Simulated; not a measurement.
Results of PBE (PAW) for ZrSiO₄ (I4₁/amd, No. 141).

Numerical settings: plane-wave cutoff 520 eV, 8×8×8 k mesh, scalar-relativistic PAW data made under PBE.

Computed at the level's own relaxed cell.

Hill averages of the elastic tensor: K = 204.0 GPa, G = 96.8 GPa. Volume 11.192 Å³/atom, mean atomic mass 30.551 u.

Work out the density, the sound velocities of a polycrystal and the elastic Debye temperature at this level.

ρ = 1.66054 × 30.551/11.192 = 4.533 g/cm³. v_l = √[(K + 4G/3)/ρ] = 8.572 km/s and v_t = √(G/ρ) = 4.621 km/s. The mean follows from 3/v_m³ = 1/v_l³ + 2/v_t³: v_m = 5.158 km/s. Θ_D = (ħ/k_B) v_m (6π²/V)^(1/3) = 76.38 K Å s/km × 5.158 × 1.7425 Å⁻¹ = 687 K, counting all atoms of the cell.
